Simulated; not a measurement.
```yaml
crystal:
  lattice:
    - [3.93647, 0.00000, 0.00000]
    - [0.00000, 3.93647, 0.00000]
    - [0.00000, 0.00000, 39.86073]
  atoms:
    - { symbol: Sr, position: [0.00000, 0.00000, 0.00000] }
    - { symbol: O, position: [0.50000, 0.50000, 0.00000] }
    - { symbol: Ti, position: [0.50000, 0.50000, 0.04933] }
    - { symbol: O, position: [0.50000, 0.00000, 0.04863] }
    - { symbol: O, position: [0.00000, 0.50000, 0.04863] }
    - { symbol: Pb, position: [0.00000, 0.00000, 0.09943] }
    - { symbol: O, position: [0.50000, 0.50000, 0.09947] }
    - { symbol: Ti, position: [0.50000, 0.50000, 0.14951] }
    - { symbol: O, position: [0.50000, 0.00000, 0.14950] }
    - { symbol: O, position: [0.00000, 0.50000, 0.14950] }
    - { symbol: Pb, position: [0.00000, 0.00000, 0.19959] }
    - { symbol: O, position: [0.50000, 0.50000, 0.19959] }
    - { symbol: Ti, position: [0.50000, 0.50000, 0.24966] }
    - { symbol: O, position: [0.50000, 0.00000, 0.24966] }
    - { symbol: O, position: [0.00000, 0.50000, 0.24966] }
    - { symbol: Pb, position: [0.00000, 0.00000, 0.29973] }
    - { symbol: O, position: [0.50000, 0.50000, 0.29973] }
    - { symbol: Ti, position: [0.50000, 0.50000, 0.34980] }
    - { symbol: O, position: [0.50000, 0.00000, 0.34980] }
    - { symbol: O, position: [0.00000, 0.50000, 0.34980] }
    - { symbol: Pb, position: [0.00000, 0.00000, 0.39986] }
    - { symbol: O, position: [0.50000, 0.50000, 0.39986] }
    - { symbol: Ti, position: [0.50000, 0.50000, 0.44993] }
    - { symbol: O, position: [0.50000, 0.00000, 0.44993] }
    - { symbol: O, position: [0.00000, 0.50000, 0.44993] }
    - { symbol: Pb, position: [0.00000, 0.00000, 0.50000] }
    - { symbol: O, position: [0.50000, 0.50000, 0.50000] }
    - { symbol: Ti, position: [0.50000, 0.50000, 0.55007] }
    - { symbol: O, position: [0.50000, 0.00000, 0.55007] }
    - { symbol: O, position: [0.00000, 0.50000, 0.55007] }
    - { symbol: Pb, position: [0.00000, 0.00000, 0.60014] }
    - { symbol: O, position: [0.50000, 0.50000, 0.60014] }
    - { symbol: Ti, position: [0.50000, 0.50000, 0.65020] }
    - { symbol: O, position: [0.50000, 0.00000, 0.65020] }
    - { symbol: O, position: [0.00000, 0.50000, 0.65020] }
    - { symbol: Pb, position: [0.00000, 0.00000, 0.70027] }
    - { symbol: O, position: [0.50000, 0.50000, 0.70027] }
    - { symbol: Ti, position: [0.50000, 0.50000, 0.75034] }
    - { symbol: O, position: [0.50000, 0.00000, 0.75034] }
    - { symbol: O, position: [0.00000, 0.50000, 0.75034] }
    - { symbol: Pb, position: [0.00000, 0.00000, 0.80041] }
    - { symbol: O, position: [0.50000, 0.50000, 0.80041] }
    - { symbol: Ti, position: [0.50000, 0.50000, 0.85049] }
    - { symbol: O, position: [0.50000, 0.00000, 0.85050] }
    - { symbol: O, position: [0.00000, 0.50000, 0.85050] }
    - { symbol: Pb, position: [0.00000, 0.00000, 0.90057] }
    - { symbol: O, position: [0.50000, 0.50000, 0.90053] }
    - { symbol: Ti, position: [0.50000, 0.50000, 0.95067] }
    - { symbol: O, position: [0.50000, 0.00000, 0.95137] }
    - { symbol: O, position: [0.00000, 0.50000, 0.95137] }
```

The numbers are results of PBE (plane waves to 420 eV, PAW), not measurements. No spin–orbit coupling; the runs are not spin-polarised; with elements this heavy it can move edges by tenths of an eV. Its k-point mesh 6×6×1, Fermi–Dirac width 0.01 eV.

Q: This cell holds two materials in layers. Name them, and give its gap.

A: A (001) superlattice of 1 unit cells of SrTiO3 and 9 of PbTiO3 (both in the cubic perovskite type), in-plane lattice that of SrTiO3; the cell holds Sr1O30Ti10Pb9 (PbTiO3 held in this type, which need not be the stable form; untilted and non-polar, as the cell's symmetry holds it, where a distortion can lie lower).
strain of bulk PbTiO3 held on this lattice, in plane and along the normal: -0.76 %, then +0.65 %
PBE gap of the superlattice over the mesh and listed points off it: 1.64 eV
